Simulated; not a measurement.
Take BeSe in the zinc blende structure (space group F-43m, No. 216; a = 5.129 Å) as the base. Axes: x, y, z lie along the cube axes.

Calculations: PBEsol (plane waves to 420 eV, PAW, scalar-relativistic without spin-orbit coupling).

Strains are applied to the cell and any free atomic positions relax; under biaxial strain the out-of-plane vector relaxes too.

One change was made to it. Results:

The band gap falls by 0.05 eV (2.47 eV → 2.42 eV); the energy rises by 0.4 meV/atom; the smallest direct gap rises by 0.03 eV (4.28 eV → 4.31 eV).

Task: Which of these changes matches the shifts?
A) biaxial strain −0.50 %, plane normal [001], relaxed out of plane
B) biaxial strain −3.00 %, plane normal [001], relaxed out of plane
C) biaxial strain −1.50 %, plane normal [001], relaxed out of plane

Result: A, biaxial strain −0.50 %, plane normal [001], relaxed out of plane. For comparison, the band gap in the other runs: biaxial strain −3.00 %, plane normal [001], relaxed out of plane gives 2.14 eV; biaxial strain −1.50 %, plane normal [001], relaxed out of plane gives 2.31 eV.

No phonon test of stability was made.

The program is a quantum-chemistry and plane-wave code.
